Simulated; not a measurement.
Subject: the energy of one form of AlN over another. The value is E(A) − E(B), in meV per atom.

A: AlN (zinc blende, F-43m), 2 atoms in the cell, k-point mesh 14×14×14 on the run's own vectors.
```
CELL_PARAMETERS angstrom
      0.00000     2.20125     2.20125
      2.20125     0.00000     2.20125
      2.20125     2.20125     0.00000
ATOMIC_POSITIONS crystal
  Al 0.00000 0.00000 0.00000
  N  0.25000 0.25000 0.25000
```

B: AlN (rock salt, Fm-3m), 2 atoms in the cell; this is a structure built by hand that this text hasn't matched to a measured one, k-point mesh 14×14×14 on the run's own vectors.
```
AlN
1.0
    0.00000     2.03489     2.03489
    2.03489     0.00000     2.03489
    2.03489     2.03489     0.00000
Al N
1 1
Direct
  0.00000   0.00000   0.00000
  0.50000   0.50000   0.50000
```

Plane-wave PAW calculations with the program, its PAW set soft_1, cutoff 420 eV, 500 eV for r2SCAN. The structures are at rest with PBE; other levels are single points on them. HSE06 runs on coarser k-point meshes, mended by the PBE difference between the two meshes. Neutral cells; Fermi-Dirac smearing of at most 0.05 eV in the solids, energies taken to zero width. The lattices are those relaxed with PBE, so at other levels the solids can be strained, which can change the spread. A dispersion term (D3(BJ), or D4 for r2SCAN) was computed beside these levels and is taken off wherever the name lacks it. Nuclei at rest; no vibrational terms. No phonons were computed, so the higher form may be unstable once its symmetry is let go.

Task: Estimate the value that HSE06 returns for this input.

Result: -121 meV/atom for A less B, so AlN (zinc blende, F-43m) (A) lies lower.

Task: What does r2SCAN give on the same structures, and how far is it from HSE06?

Result: 
```json
[
 {"Level": "r2SCAN", "value (meV/atom)": "-142", "less HSE06": "-21"}
]
```

These two levels differ by 21 meV/atom, from r2SCAN (-142) to HSE06 (-121).
